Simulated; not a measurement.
The (111) face of silicon can be cut between different planes. Symmetric, stoichiometric slabs relaxed in the 1x1 cell (13.0 Å²): top plane Si, 0.79 Å over the next in the ideal cut; top plane Si, 2.37 Å over the next in the ideal cut.

These are PBE (plane waves to 420 eV, PAW) values and carry that method's errors.

Question: Order them by surface energy (lowest first) at the level PBE.

Answer: the cut with an outer spacing of 0.79 Å (1.49 J/m²), the cut with an outer spacing of 2.37 Å (2.79 J/m²)
